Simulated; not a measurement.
Starting structure for the (10-10) surface of hexagonal MoN in its 1x1 cell (cut with top plane 2 N, bottom plane 2 N), outermost plane spacing 0.83 Å in the ideal cut.

```yaml
crystal:
  lattice:
    - [2.85915, 0.00000, 0.00000]
    - [0.00000, 11.39942, 0.00000]
    - [0.00000, 0.00000, 28.00000]
  atoms:
    - { symbol: N, position: [0.00000, 0.62931, 0.29366] }
    - { symbol: N, position: [0.00000, 0.87069, 0.29366] }
    - { symbol: Mo, position: [0.50000, 0.00000, 0.32314] }
    - { symbol: Mo, position: [0.50000, 0.25000, 0.32314] }
    - { symbol: Mo, position: [0.50000, 0.50000, 0.32314] }
    - { symbol: Mo, position: [0.50000, 0.75000, 0.32314] }
    - { symbol: N, position: [0.00000, 0.12931, 0.35261] }
    - { symbol: N, position: [0.00000, 0.37069, 0.35261] }
    - { symbol: N, position: [0.50000, 0.62931, 0.38209] }
    - { symbol: N, position: [0.50000, 0.87069, 0.38209] }
    - { symbol: Mo, position: [0.00000, 0.00000, 0.41157] }
    - { symbol: Mo, position: [0.00000, 0.25000, 0.41157] }
    - { symbol: Mo, position: [0.00000, 0.50000, 0.41157] }
    - { symbol: Mo, position: [0.00000, 0.75000, 0.41157] }
    - { symbol: N, position: [0.50000, 0.12931, 0.44105] }
    - { symbol: N, position: [0.50000, 0.37069, 0.44105] }
    - { symbol: N, position: [0.00000, 0.62931, 0.47052] }
    - { symbol: N, position: [0.00000, 0.87069, 0.47052] }
    - { symbol: Mo, position: [0.50000, 0.00000, 0.50000] }
    - { symbol: Mo, position: [0.50000, 0.25000, 0.50000] }
    - { symbol: Mo, position: [0.50000, 0.50000, 0.50000] }
    - { symbol: Mo, position: [0.50000, 0.75000, 0.50000] }
    - { symbol: N, position: [0.00000, 0.12931, 0.52948] }
    - { symbol: N, position: [0.00000, 0.37069, 0.52948] }
    - { symbol: N, position: [0.50000, 0.62931, 0.55895] }
    - { symbol: N, position: [0.50000, 0.87069, 0.55895] }
    - { symbol: Mo, position: [0.00000, 0.00000, 0.58843] }
    - { symbol: Mo, position: [0.00000, 0.25000, 0.58843] }
    - { symbol: Mo, position: [0.00000, 0.50000, 0.58843] }
    - { symbol: Mo, position: [0.00000, 0.75000, 0.58843] }
    - { symbol: N, position: [0.50000, 0.12931, 0.61791] }
    - { symbol: N, position: [0.50000, 0.37069, 0.61791] }
    - { symbol: N, position: [0.00000, 0.62931, 0.64739] }
    - { symbol: N, position: [0.00000, 0.87069, 0.64739] }
    - { symbol: Mo, position: [0.50000, 0.00000, 0.67686] }
    - { symbol: Mo, position: [0.50000, 0.25000, 0.67686] }
    - { symbol: Mo, position: [0.50000, 0.50000, 0.67686] }
    - { symbol: Mo, position: [0.50000, 0.75000, 0.67686] }
    - { symbol: N, position: [0.00000, 0.12931, 0.70634] }
    - { symbol: N, position: [0.00000, 0.37069, 0.70634] }
```

The numbers are results of PBE (plane waves to 420 eV, PAW), not measurements.

Model: 40-atom slab, Mo20N20, 11.6 Å thick at the start, 13x4x1 mesh, Fermi-Dirac 0.1 eV, dipole correction, all atoms relaxed; symmetry of the start imposed; no spin, no spin-orbit, no U.

Task: Which atoms move most when this structure relaxes, how far, and what energy is gained?

Result: the energy falls by 1.44 eV. Moves over a fifth of the largest (Å, atoms counted from 1):

```json
[
 {"atom": "N7", "Δx": "0.00", "Δy": "-0.07", "Δz": "-0.16"},
 {"atom": "N8", "Δx": "0.00", "Δy": "0.07", "Δz": "-0.16"},
 {"atom": "N33", "Δx": "0.00", "Δy": "-0.07", "Δz": "0.16"},
 {"atom": "N34", "Δx": "0.00", "Δy": "0.07", "Δz": "0.16"},
 {"atom": "Mo3", "Δx": "0.00", "Δy": "-0.10", "Δz": "0.11"},
 {"atom": "Mo5", "Δx": "0.00", "Δy": "0.10", "Δz": "0.11"},
 {"atom": "Mo35", "Δx": "0.00", "Δy": "0.10", "Δz": "-0.11"},
 {"atom": "Mo37", "Δx": "0.00", "Δy": "-0.10", "Δz": "-0.11"},
 {"atom": "N1", "Δx": "0.00", "Δy": "-0.01", "Δz": "0.12"},
 {"atom": "N2", "Δx": "0.00", "Δy": "0.01", "Δz": "0.12"},
 {"atom": "Mo4", "Δx": "0.00", "Δy": "0.00", "Δz": "0.12"},
 {"atom": "Mo38", "Δx": "0.00", "Δy": "0.00", "Δz": "-0.12"},
 {"atom": "N39", "Δx": "0.00", "Δy": "-0.01", "Δz": "-0.12"},
 {"atom": "N40", "Δx": "0.00", "Δy": "0.01", "Δz": "-0.12"},
 {"atom": "Mo11", "Δx": "0.00", "Δy": "0.01", "Δz": "-0.05"},
 {"atom": "Mo13", "Δx": "0.00", "Δy": "-0.01", "Δz": "-0.05"},
 {"atom": "Mo27", "Δx": "0.00", "Δy": "-0.01", "Δz": "0.05"},
 {"atom": "Mo29", "Δx": "0.00", "Δy": "0.01", "Δz": "0.05"},
 {"atom": "Mo6", "Δx": "0.00", "Δy": "0.00", "Δz": "-0.04"},
 {"atom": "Mo12", "Δx": "0.00", "Δy": "0.00", "Δz": "-0.04"},
 {"atom": "Mo30", "Δx": "0.00", "Δy": "0.00", "Δz": "0.04"},
 {"atom": "Mo36", "Δx": "0.00", "Δy": "0.00", "Δz": "0.04"}
]
```

Path of the relaxation:

```tsv
step	E − E_final (eV)	largest force component (eV/Å)
1	1.435	2.059
2	0.257	0.736
3	0.095	0.481
4	0.051	0.514
5	0.002	0.078
6	0.001	0.066
7	0.000	0.011
```
